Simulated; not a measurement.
**A15 Cr3Si: bulk modulus by level of theory**

No measured value is used here.

```csv
level (code),value (GPa),cell (Å³/atom)
LDA,(withheld),10.85
PBE,(withheld),11.49
PBEsol,266,11.13
r²SCAN,268,11.24
HSE06,288,11.00
PBE0,292,10.99
```

Question: What belongs in the gaps?

Answer: 
- LDA, value (GPa): 282
- PBE, value (GPa): 246

The crystal itself was run without spin with LDA, PBE, PBEsol, r²SCAN, HSE06, PBE0; a magnetic state was not tried in these runs. HSE06, PBE0: the run has no spin polarisation, so it can have missed a magnetic state. Each level is taken at its own relaxed cell. Cutoffs and k meshes differ between the levels. The program's density-functional and Hartree–Fock values are scalar-relativistic unless marked +SOC, with PAW data made under PBE.
